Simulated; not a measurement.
The parent structure is InSe in the beta-GaS type structure (space group P6_3/mmc, No. 194; layered, stacked along the Cartesian z axis).

```cif
data_In4Se4
_chemical_formula_sum 'In4 Se4'
_space_group_name_H-M_alt 'P63/mmc'
_space_group_IT_number 194
_space_group_name_Hall '-P 6c 2c'
_cell_length_a 3.95293
_cell_length_b 3.95293
_cell_length_c 16.30887
_cell_angle_alpha 90.000
_cell_angle_beta 90.000
_cell_angle_gamma 120.000
loop_
_atom_site_label
_atom_site_type_symbol
_atom_site_symmetry_multiplicity
_atom_site_Wyckoff_symbol
_atom_site_fract_x
_atom_site_fract_y
_atom_site_fract_z
_atom_site_occupancy
In1 In 4 f 0.66667 0.33333 0.16570 1
Se1 Se 4 f 0.33333 0.66667 0.08637 1
```

Calculations: PBEsol-D3(BJ) (PAW; 420 eV plane waves; spin-orbit coupling left out).

For the base:

The lattice parameter a is 3.953 Å.

It is then changed as follows: O takes the place of Se on all its sites; the structure is relaxed again.

Q: What does the calculation give for the lattice parameter a after the change?

A: The lattice parameter a drops by 0.291 Å to 3.662 Å.

Whether these cells are dynamically stable was not tested. As relaxed here, InO is a hypothetical phase, not in the database extracts checked. All final runs are without spin polarisation. InO kept the space group on relaxing, but its layers closed up and bonded to each other through In–O contacts of 2.24 Å. It is no longer a layered structure like the parent, so the change in a isn't that of a layered InO.
